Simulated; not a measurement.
# Step by step: formation energy of AlAs (wurtzite, P6₃mc) from the elements

Subject: the formation energy of AlAs (wurtzite, P6₃mc) from the elements. Reaction: As (R-3m) + Al (fcc) → AlAs (wurtzite). A negative value means that the right-hand side lies lower. The value is per atom of the solid.

AlAs (wurtzite, P6₃mc), 4 atoms in the cell, strained: lattice held at the given values; this is a cell whose start was taken from, or built on, an entry of a structure database, and that this text hasn't matched to a measured one. Conventional cell: a = b = 4.002 Å, c = 6.578 Å, α = β = 90.00°, γ = 120.00°.

Method: PAW, neutral cells at 0 K with nuclei at rest, on structures from PBE+D3(BJ). The program runs with its PAW set soft_1. Other levels take these structures. The lattices are those relaxed with PBE+D3(BJ) or held as stated, so at other levels the solids can be strained, which adds to the spread. Space groups of crystals are read within 0.01 Å.

Total energies of the cells in eV, at zero smearing width. They compare only within one column; the weights balance every element.

```tsv
cell	atoms	weight	PBE+D3(BJ)	PBEsol
AlAs (wurtzite)	4	+1	-10790.46647	-10676.88363
As (R-3m)	2	−1	-9713.12219	-9626.05912
Al (fcc)	1	−2	-537.84889	-524.54779
```

PBE+D3(BJ): (-10790.46647) − (-9713.12219) − 2 × (-537.84889) = -1.646 eV; dividing by 4 atoms gives -0.41 eV/atom.

PBEsol: (-10676.88363) − (-9626.05912) − 2 × (-524.54779) = -1.729 eV; dividing by 4 atoms gives -0.43 eV/atom.

What follows from the PBE+D3(BJ) value: A formula unit of AlAs has 2 atoms, so it forms with -0.4116 × 2 = -0.823 eV, or -79.4 kJ/mol at 96.485 kJ/mol per eV.
